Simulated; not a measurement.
(CdS)n/(MgSe)m (0001) superlattices, wurtzite type

Atoms and period relaxed at a fixed in-plane lattice; gaps on the mesh and listed points. Materials are held in the type named, stable or not.

These are PBE (plane waves to 420 eV, PAW) values and carry that method's errors. Scalar-relativistic, without spin–orbit coupling; PBE gaps are too small against experiment.

| n/m | in-plane lattice | period (Å) | PBE gap (eV) |
|---|---|---|---|
| 1/3 | CdS | 13.83 | 1.70 |
| 6/6 | CdS | 41.33 | 1.02 |
| 9/5 | CdS | 48.10 | 0.90 |
| 11/3 | CdS | … | 0.84 |
| 12/4 | CdS | 54.87 | 0.84 |

**Question.** What belongs in the gaps?

**Answer.** 
- 11/3, period (Å): 47.98
